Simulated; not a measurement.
SnTe: response to strain

The reference is SnTe in the rock salt structure (space group Fm-3m, No. 225; a = 6.409 Å). Axes: x, y, z lie along the cube axes.

Strains are applied to the cell and any free atomic positions relax; under biaxial strain the out-of-plane vector relaxes too.

Method: PBE (plane waves to 420 eV, PAW, no spin-orbit coupling), earlier PAW set.

Candidates:
(a) biaxial strain −1.03 %, plane normal [001], relaxed out of plane
(b) biaxial strain +1.98 %, plane normal [111], relaxed out of plane
(c) uniaxial strain ε_yy = +0.16 %
(d) tensor shear ε_xz = −1.21 %

Notes on the quantities. energy relative to the base: free energy F.

Order them by energy relative to the base, lowest first.

(c) uniaxial strain ε_yy = +0.16 % (0.0 meV/atom), (d) tensor shear ε_xz = −1.21 % (+1.0 meV/atom), (a) biaxial strain −1.03 %, plane normal [001], relaxed out of plane (+2.7 meV/atom), (b) biaxial strain +1.98 %, plane normal [111], relaxed out of plane (+5.0 meV/atom)

Stability against distortions was not tested. All final runs are without spin polarisation.

The program is a code for electronic structure.
